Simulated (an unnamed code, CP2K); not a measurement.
An unnamed-code input for a self-consistent single point of VTl3Se2S2 (Fmm2, 8 atoms in the cell) (DFT, LDA (PW92), plane waves, PAW files made with PBE):

Unnamed-code input:
```yaml
crystal:
  lattice:
    - [0.00000000, 5.42753400, 3.82591000]
    - [5.38651600, 0.00000000, 3.82591000]
    - [5.38651600, 5.42753400, 0.00000000]
  atoms:
    - { symbol: V, position: [0.00585000, 0.00585000, 0.99415000] }
    - { symbol: Tl, position: [0.00541000, 0.00541000, 0.49459000] }
    - { symbol: Tl, position: [0.50541000, 0.50541000, 0.99459000] }
    - { symbol: Tl, position: [0.49530000, 0.49530000, 0.50470000] }
    - { symbol: Se, position: [0.66181000, 0.00097000, 0.99903000] }
    - { symbol: Se, position: [0.00097000, 0.66181000, 0.33819000] }
    - { symbol: S, position: [0.00185000, 0.32341000, 0.99815000] }
    - { symbol: S, position: [0.32341000, 0.00185000, 0.67659000] }
basis:
  ecutwfc: 420.0 eV
kpoints:
  mp_grid: { grid: [3, 3, 3] }
hamiltonian:
  xc: lda
  pseudopotentials: { paw: { folder: ./paw }, kind: paw }
scf:
  occupations: { method: fixed }
output:
  forces: true
  eigenvalues: true
  stress: true
```

Task: Write the same calculation as an input for CP2K.

Result: This is the input that was run; spellings and numerical settings could be chosen otherwise.

```
&GLOBAL
  PROJECT scf
  RUN_TYPE ENERGY_FORCE
  PRINT_LEVEL MEDIUM
&END GLOBAL
&FORCE_EVAL
  METHOD Quickstep
  STRESS_TENSOR ANALYTICAL
  &DFT
    BASIS_SET_FILE_NAME BASIS_MOLOPT
    POTENTIAL_FILE_NAME GTH_POTENTIALS
    &QS
      METHOD GPW
      EPS_DEFAULT 1E-10
    &END QS
    &MGRID
      CUTOFF 600
      REL_CUTOFF 50
      NGRIDS 5
    &END MGRID
    &SCF
      SCF_GUESS ATOMIC
      EPS_SCF 1E-6
      MAX_SCF 100
      ADDED_MOS 13
      &DIAGONALIZATION
        ALGORITHM STANDARD
      &END DIAGONALIZATION
      &MIXING
        METHOD BROYDEN_MIXING
        ALPHA 0.4
        NBUFFER 8
      &END MIXING
    &END SCF
    &KPOINTS
      SCHEME MONKHORST-PACK 3 3 3
    &END KPOINTS
    &XC
      &XC_FUNCTIONAL PADE
      &END XC_FUNCTIONAL
    &END XC
    &PRINT
      &MO
        EIGENVALUES T
        OCCUPATION_NUMBERS T
        NDIGITS 8
        FILENAME mo
        &EACH
          QS_SCF 0
        &END EACH
        ADD_LAST NUMERIC
      &END MO
      &MULLIKEN ON
      &END MULLIKEN
    &END PRINT
  &END DFT
  &SUBSYS
    &CELL
      A 6.64046000 0.00000000 0.00000000
      B 2.20430300 6.22841800 0.00000000
      C 4.43615700 3.08841200 5.40878000
      PERIODIC XYZ
    &END CELL
    &COORD
      SCALED
      V        0.00585000     0.00585000     0.99415000
      Tl       0.00541000     0.00541000     0.49459000
      Tl       0.50541000     0.50541000     0.99459000
      Tl       0.49530000     0.49530000     0.50470000
      Se       0.66181000     0.00097000     0.99903000
      Se       0.00097000     0.66181000     0.33819000
      S        0.00185000     0.32341000     0.99815000
      S        0.32341000     0.00185000     0.67659000
    &END COORD
    &KIND V
      BASIS_SET DZVP-MOLOPT-SR-GTH
      POTENTIAL GTH-PADE-q13
    &END KIND
    &KIND Tl
      BASIS_SET DZVP-MOLOPT-SR-GTH
      POTENTIAL GTH-PADE-q13
    &END KIND
    &KIND Se
      BASIS_SET DZVP-MOLOPT-SR-GTH
      POTENTIAL GTH-PADE-q6
    &END KIND
    &KIND S
      BASIS_SET DZVP-MOLOPT-SR-GTH
      POTENTIAL GTH-PADE-q6
    &END KIND
  &END SUBSYS
  &PRINT
    &FORCES ON
    &END FORCES
    &STRESS_TENSOR ON
    &END STRESS_TENSOR
  &END PRINT
&END FORCE_EVAL
```

Basis, cutoffs, solver keys and any potentials are the target program's own. This input uses DFT LDA (Pade form), GPW, DZVP-MOLOPT-SR-GTH basis, GTH-PADE potentials (GTH_POTENTIALS). LDA parametrisations can differ slightly between programs.

The starting cell comes from a database of computed structures (which also holds hypothetical and non-ambient phases and stackings), without a prior relaxation at this level. For this run, on top of that: lattice scaled by 0.98.
